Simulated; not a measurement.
System: PdI2 (Pnnm, No. 58, 6 atoms in the cell; start mp-569017; a measured phase of this formula has another space group). Method: PBEsol (PAW).

Numerical settings: plane-wave cutoff 500 eV, 6×6×10 k mesh (along the axes of the cell as run), gaussian smearing 0.02 eV, scalar-relativistic PAW data made under PBE.

Cell (relaxed at this level):

```cif
data_I4Pd2
_chemical_formula_sum 'Pd2 I4'
_space_group_name_H-M_alt 'P 1'
_space_group_IT_number 1
_cell_length_a 6.80605
_cell_length_b 7.23823
_cell_length_c 3.90983
_cell_angle_alpha 90.000
_cell_angle_beta 90.000
_cell_angle_gamma 90.000
loop_
_space_group_symop_operation_xyz
  'x, y, z'
loop_
_atom_site_label
_atom_site_type_symbol
_atom_site_fract_x
_atom_site_fract_y
_atom_site_fract_z
_atom_site_occupancy
Pd1 Pd 0.00000 0.00000 0.00000 1
Pd2 Pd 0.50000 0.50000 0.50000 1
I1 I 0.30979 0.33556 0.00000 1
I2 I 0.69021 0.66444 0.00000 1
I3 I 0.80979 0.16444 0.50000 1
I4 I 0.19021 0.83556 0.50000 1
```

Problem. Predict the band gap.

Solution. 
- band gap: 0.32 eV (on the SCF k mesh)

Note: the relaxation could not lower the start's symmetry, so the cell can be a saddle point above a distorted one.

Spin–orbit coupling is not included; with these elements it can move the gap by several tenths of an eV or more.

It cost around 26 core-minutes (rough) of CPU time.

A start named mp-… is a Materials Project structure, which need not be a measured phase.
